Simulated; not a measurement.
LaB6 (1 1 0) on Si0.5Ge0.5, ordered in pairs of (001) planes (1 1 0) (film strained to the substrate, started from cuts of the bulks and a machine-learned relaxation)

A periodic stack without vacuum, LaB6 (1 1 0) on Si0.5Ge0.5, ordered in pairs of (001) planes (1 1 0) (film strained to the substrate, started from cuts of the bulks and a machine-learned relaxation): substrate slab Ge8Si8, film La4B24, surface cells [[0, -1], [1, -1]] and [[1, 0], [1, 1]], film strained by -4.7 and -4.6 %, outermost planes GeSi/GeSi and B/B as cut, which need not be the usual terminations and can put a slab off its formula.

The start was prepared with a machine-learned potential, and the result is one local minimum, with the in-plane cell held and forces under 0.04 eV/Å; the film can end far from its bulk form.

All values below come from PBE (plane waves to 420 eV, PAW). Scalar-relativistic, without spin–orbit coupling; the runs are not spin-polarised; PBE gaps are too small against experiment. Its k-point mesh 8×5×1, Fermi–Dirac width 0.05 eV.

* **interface area**: 22.2 Å²
* **period**: 28.29 Å
* **gaps between the outermost planes at the two interfaces**: 1.62 and 1.88 Å
* **Ge–La contacts across the interfaces within 1.22 times the sum of covalent radii**: 2, mean 3.36 Å
* **B–Ge contacts across the interfaces within 1.22 times the sum of covalent radii**: 2, mean 2.17 Å
* **B–Si contacts across the interfaces within 1.22 times the sum of covalent radii**: 2, mean 2.08 Å
* **La–Si contacts across the interfaces within 1.22 times the sum of covalent radii**: 2, mean 3.47 Å
* **estimate of the barrier**: withheld, since the Fermi level falls at or inside a band of the host, which a slab this thin can't settle
* **slope of the mean potential energy in the substrate**: -1.3 MV/cm × e

```yaml
crystal:
  lattice:
    - [3.96329, -0.00001, 0.00566]
    - [3.96334, 5.60259, -0.02375]
    - [-1.94047, -2.48445, 28.29612]
  atoms:
    - { symbol: Ge, position: [0.19948, 0.05507, 0.10460] }
    - { symbol: Ge, position: [0.46114, 0.75959, 0.03472] }
    - { symbol: Ge, position: [0.20585, 0.11513, 0.24350] }
    - { symbol: Ge, position: [0.47022, 0.81785, 0.17362] }
    - { symbol: Ge, position: [0.20612, 0.18149, 0.38342] }
    - { symbol: Ge, position: [0.46987, 0.88470, 0.31353] }
    - { symbol: Ge, position: [0.25512, 0.23074, 0.52334] }
    - { symbol: Ge, position: [0.47109, 0.94698, 0.45265] }
    - { symbol: Si, position: [0.23975, 0.49407, 0.03483] }
    - { symbol: Si, position: [0.45764, 0.29732, 0.10515] }
    - { symbol: Si, position: [0.21770, 0.57063, 0.17420] }
    - { symbol: Si, position: [0.45668, 0.36443, 0.24382] }
    - { symbol: Si, position: [0.21914, 0.63555, 0.31362] }
    - { symbol: Si, position: [0.45815, 0.42950, 0.38330] }
    - { symbol: Si, position: [0.21939, 0.70216, 0.45252] }
    - { symbol: Si, position: [0.40608, 0.51424, 0.52329] }
    - { symbol: La, position: [0.84717, 0.41305, 0.62356] }
    - { symbol: B, position: [0.66361, 0.05141, 0.58209] }
    - { symbol: B, position: [0.00815, 0.76709, 0.64466] }
    - { symbol: B, position: [0.02872, 0.74075, 0.58078] }
    - { symbol: B, position: [0.69024, 0.07806, 0.64524] }
    - { symbol: B, position: [0.55803, 0.89861, 0.61348] }
    - { symbol: B, position: [0.13864, 0.91917, 0.61358] }
    - { symbol: La, position: [0.34863, 0.95946, 0.72201] }
    - { symbol: B, position: [0.19404, 0.60129, 0.69044] }
    - { symbol: B, position: [0.50361, 0.31910, 0.75340] }
    - { symbol: B, position: [0.50375, 0.28715, 0.69075] }
    - { symbol: B, position: [0.19311, 0.63034, 0.75320] }
    - { symbol: B, position: [0.04785, 0.46023, 0.72220] }
    - { symbol: B, position: [0.64914, 0.45916, 0.72222] }
    - { symbol: La, position: [0.84989, 0.50944, 0.82923] }
    - { symbol: B, position: [0.69242, 0.15134, 0.79781] }
    - { symbol: B, position: [0.00890, 0.86730, 0.85983] }
    - { symbol: B, position: [0.00474, 0.83986, 0.79755] }
    - { symbol: B, position: [0.69205, 0.17899, 0.86036] }
    - { symbol: B, position: [0.54896, 0.00962, 0.82878] }
    - { symbol: B, position: [0.14977, 0.00957, 0.82883] }
    - { symbol: La, position: [0.35081, 0.05744, 0.93339] }
    - { symbol: B, position: [0.20120, 0.69922, 0.90420] }
    - { symbol: B, position: [0.48761, 0.42023, 0.96817] }
    - { symbol: B, position: [0.50116, 0.38785, 0.90516] }
    - { symbol: B, position: [0.20698, 0.73489, 0.96678] }
    - { symbol: B, position: [0.04195, 0.56732, 0.93586] }
    - { symbol: B, position: [0.65625, 0.55331, 0.93603] }
```
